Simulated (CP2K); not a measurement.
Input and output of a self-consistent single point for a defect of In (1 atoms in the cell) (CP2K).

Computed with PBE, GPW, DZVP-MOLOPT-SR-GTH basis, GTH-PBE potentials (GTH_POTENTIALS) run with CP2K 2026.2.

The change in words: 2 x 1 x 1 supercell, one In atom taken out, nothing relaxed; KPOINTS/SCHEME: MONKHORST-PACK 7 7 7 → MONKHORST-PACK 4 7 7; GAMMA_CENTERED: default → T. Reference geometry:
```yaml
crystal:
  lattice:
    - [3.38754, 0.00000, 0.00000]
    - [0.25076, 3.37825, 0.00000]
    - [-1.81915, -1.68912, 2.30499]
  atoms:
    - { symbol: In, position: [0.00000, 0.00000, 0.00000] }
```

Reference input (self-consistent single point, DFT PBE, GPW, DZVP-MOLOPT-SR-GTH basis, GTH-PBE potentials (GTH_POTENTIALS)): CUTOFF = 500 Ry; REL_CUTOFF = 50 Ry; SMEAR/METHOD = FERMI_DIRAC; ELECTRONIC_TEMPERATURE = 1160.45 K; KPOINTS/SCHEME = MONKHORST-PACK 7 7 7; XC_FUNCTIONAL = PBE; In/BASIS_SET = DZVP-MOLOPT-SR-GTH-q13; In/POTENTIAL = GTH-PBE-q13; METHOD = GPW; EPS_DEFAULT = 1e-11; NGRIDS = 5; SCF_GUESS = ATOMIC. This run's input differs from it in these lines:

```diff
@@ -40,3 +40,4 @@
     &KPOINTS
-      SCHEME MONKHORST-PACK 7 7 7
+      SCHEME MONKHORST-PACK 4 7 7
+      GAMMA_CENTERED T
     &END KPOINTS
@@ -63,3 +64,3 @@
     &CELL
-      A 3.38753900 0.00000000 0.00000000
+      A 6.77507800 0.00000000 0.00000000
       B 0.25075700 3.37824500 0.00000000
@@ -70,3 +71,3 @@
       SCALED
-      In       0.00000000     0.00000000     0.00000000
+      In       0.50000000     0.00000000     0.00000000
     &END COORD
```

Log, with long lists cut:

```
 SCF WAVEFUNCTION OPTIMIZATION

  Step     Update method      Time    Convergence         Total energy    Change
     1 NoMix/Diag. 0.30E+00      -     0.51107530       -56.3021121287 -5.63E+01
     2 Broy./Diag. 0.30E+00      -     0.00164415       -56.3635310377 -6.14E-02
     3 Broy./Diag. 0.30E+00      -     0.01001763       -56.3304393239  3.31E-02
     4 Broy./Diag. 0.30E+00      -     0.00173065       -56.2940095020  3.64E-02
     5 Broy./Diag. 0.30E+00      -     0.00326383       -56.2971750528 -3.17E-03
     6 Broy./Diag. 0.30E+00      -     0.00049952       -56.2995212398 -2.35E-03
   [... 8 lines left out ...]
    15 Broy./Diag. 0.30E+00      -     0.00000086       -56.3002051710 -1.87E-06
    16 Broy./Diag. 0.30E+00      -     0.00000105       -56.3002079742 -2.80E-06
    17 Broy./Diag. 0.30E+00      -     0.00000011       -56.3002090545 -1.08E-06
    18 Broy./Diag. 0.30E+00      -     0.00000006       -56.3002086240  4.31E-07
  *** SCF run converged in    18 steps ***

  Overlap energy of the core charge distribution:               0.00000000000001
  Self energy of the core charge distribution:                -89.95098077318002
  Core Hamiltonian energy:                                     28.04835857623028
  Hartree energy:                                              12.98120031544282
  Exchange-correlation energy:                                 -7.37772433419191
  Electronic entropic energy:                                  -0.00106240827178
  Fermi energy:                                                 0.06259222117826

  Total energy:                                               -56.30020862397480
  Total energy (extrapolated to T->0):                        -56.29967741983891

                     Mulliken Population Analysis

   [... lines left out ...]

 STRESS| Analytical stress tensor [bar]
 STRESS|                        x                   y                   z
 STRESS|      x       -1.16864794945E+04  -5.09556572272E+02   5.90315496210E+03
 STRESS|      y       -5.09556572272E+02  -2.10259357334E+04   1.11434863805E+02
 STRESS|      z        5.90315496210E+03   1.11434863805E+02  -1.66084814464E+04
 STRESS| 1/3 Trace                                            -1.64402988915E+04
```

The run converged in 18 iterations. Against the reference run the free energy rises by 405 meV/atom. One of the cell's two sites is empty, so half of all atoms are missing and the vacancies are each other's neighbours: this is an ordered, half-empty lattice, and the rise is no estimate of an isolated vacancy's formation energy.

The starting cell has typed, rounded lattice constants, without a prior relaxation at this level. Its lattice was rescaled by up to half a per cent. Values carry the incompleteness of an atom-centred basis.

Cost on one core of a shared machine: roughly 50 s.
